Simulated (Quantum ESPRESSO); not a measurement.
A self-consistent single point of a (111) slab of HfO2 (cut from a parent of space group no. 225; 6 atoms in the cell) with Quantum ESPRESSO.

Method of the run: PBE, PseudoDojo standard norm-conserving (PBE) pseudopotentials (plane waves; Quantum ESPRESSO 7.5).

```
HfO2
1.0
    3.58133     0.00000     0.00000
    1.79066     3.10152     0.00000
    0.00000     0.00000    18.38619
Hf O
2 4
Direct
  0.66667   0.66667   0.42048
  0.00000   0.00000   0.57952
  0.33333   0.33333   0.38072
  0.00000   0.00000   0.46024
  0.66667   0.66667   0.53976
  0.33333   0.33333   0.61928
```

Reference input (self-consistent single point, DFT, PBE, plane waves, PseudoDojo standard norm-conserving (PBE) pseudopotentials): ecutwfc = 85 Ry; occupations = smearing; smearing = fd; degauss = 0.00147 Ry; potentials = {Hf: Hf.upf, O: O.upf}; K_POINTS = automatic 4 4 1 0 0 0; conv_thr = 1e-09 Ry; mixing_beta = 0.4. This run's input differs from it in these lines:

```diff
@@ -31,3 +31,3 @@
 K_POINTS automatic
-4 4 1  0 0 0
+20 20 1  0 0 0
 CELL_PARAMETERS bohr
```

Log, with long lists cut:

```
     Self-consistent Calculation

     iteration #  1     ecut=    85.00 Ry     beta= 0.40

     negative rho (up, down):  1.650E-08 0.000E+00

     total energy              =    -358.04710212 Ry
     estimated scf accuracy    <       2.51672811 Ry

     iteration #  2     ecut=    85.00 Ry     beta= 0.40

     total energy              =    -358.69886694 Ry
     estimated scf accuracy    <       0.14329913 Ry

     iteration #  3     ecut=    85.00 Ry     beta= 0.40

     total energy              =    -358.72182554 Ry
     estimated scf accuracy    <       0.04608957 Ry

   [... 8 blocks of this kind left out ...]

     iteration # 12     ecut=    85.00 Ry     beta= 0.40

     total energy              =    -358.73057916 Ry
     estimated scf accuracy    <       0.00000008 Ry

     iteration # 13     ecut=    85.00 Ry     beta= 0.40
     End of self-consistent calculation

     the Fermi energy is     1.2942 ev

!    total energy              =    -358.73057918 Ry
     estimated scf accuracy    <          2.5E-10 Ry
     smearing contrib. (-TS)   =       0.00000000 Ry
     internal energy E=F+TS    =    -358.73057918 Ry

     convergence has been achieved in  13 iterations

     Forces acting on atoms (cartesian axes, Ry/au):

     atom    1 type  1   force =     0.00000000    0.00000000    0.04385876
     atom    2 type  1   force =     0.00000000    0.00000000   -0.04385876
     atom    3 type  2   force =     0.00000000    0.00000000   -0.02722310
     atom    4 type  2   force =     0.00000000   -0.00000000    0.02948493
     atom    5 type  2   force =     0.00000000    0.00000000   -0.02948493
     atom    6 type  2   force =     0.00000000    0.00000000    0.02722310

     Total force =     0.084072     Total SCF correction =     0.000033

          total   stress  (Ry/bohr**3)                   (kbar)     P=      -38.22
  -0.00035363  -0.00000000   0.00000000          -52.02       -0.00        0.00
  -0.00000000  -0.00035363   0.00000000           -0.00      -52.02        0.00
   0.00000000   0.00000000  -0.00007217            0.00        0.00      -10.62

   JOB DONE.
```

The run converged in 13 iterations. Against the reference run the free energy hardly moves (within 1 meV/atom), the largest force hardly changes (1.130 to 1.128 eV/Å) and the gap on the mesh goes from 4.456 to 4.426 eV.

The starting cell has typed, rounded lattice constants, without a prior relaxation at this level. The slab is cut from that crystal, and its faces are unrelaxed. Its lattice was rescaled by up to half a per cent. Spin-orbit coupling is off. Spin polarisation is off, though cut faces can carry moments; a gap of a slab can lie between surface states. Forces in this geometry exceed 1 eV/Å.

Cost on one core of a shared machine: roughly 9 min.
